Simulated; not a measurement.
The reference is CsSnI₃ in the cubic perovskite structure (space group Pm-3m, No. 221; a = 6.130 Å).

The change: every lattice vector is stretched by 3.43 %, atoms relaxed at fixed cell.

Levels (PAW): PBEsol (420 eV, no SOC); r2SCAN (500 eV, spin-orbit coupling left out); HSE06 (420 eV, without spin-orbit coupling).

At the geometry relaxed with PBEsol, these levels gave the following band gaps, in shuffled order: (a) 0.54 eV, (b) 0.95 eV, (c) 0.71 eV.

Task: Match each gap to its level.

Result: (a) PBEsol; (b) HSE06; (c) r2SCAN.

Single points use the geometry relaxed with PBEsol. HSE06 was sampled on its mesh, a few special points and the semilocal edge points, so its gap is an upper bound. With I present, leaving out spin-orbit coupling can change the band edges. The cells carry an imposed strain or load. No phonon test of stability was made. Many cubic perovskites are stable only at high temperature; tilts and polar distortions were not tested.
